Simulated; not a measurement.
## TeO2 (P2₁2₁2₁, No. 19)

All values below come from r²SCAN (PAW).

Run with plane-wave cutoff 560 eV, 8×8×4 k mesh (along the axes of the cell as run), Fermi–Dirac smearing 0.01 eV, scalar-relativistic PAW data made under PBE.

Cell: measured lattice: a = 4.351 Å, b = 4.898 Å, c = 8.576 Å, α = β = γ = 90.00°.

```
Quantity                                       Value
-------------------------------------------  -------
band gap                                     3.34 eV
smallest direct gap on the k points sampled  3.51 eV
direct gap at Γ                              4.34 eV
```

Note: cell and atoms aren't relaxed at this level (largest force component 0.45 eV/Å, pressure 1.0 GPa).

Spin–orbit coupling is not included.

Computed values are for the static lattice.

The result took around 4 core-minutes (rough).

The program is a quantum-chemistry and plane-wave code.
